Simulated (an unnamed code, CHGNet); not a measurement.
For B2O3 (P3₁21, No. 152), the machine-learned potential CHGNet-r²SCAN (trained on r²SCAN data) gives:

* **equilibrium lattice constant a**: 4.364 Å
* **c axis length**: 8.399 Å

Problem. What does r²SCAN+rVV10 in the unnamed code (plane waves, PAW) give for the same quantities?

Solution. 
- lattice constant a: 4.324 Å (shrinks by 0.9 %)
- lattice parameter c: 8.222 Å (shrinks by 2.1 %)

Changes are worked out from the printed values.

Unless a cell is named, each level is at its own relaxed cell (CHGNet-r²SCAN 9.23, r²SCAN+rVV10 8.88 Å³/atom).

The unnamed code's density-functional and Hartree–Fock values are scalar-relativistic unless marked +SOC, with PAW data made under PBE.

The unnamed code is a program for electronic structure.
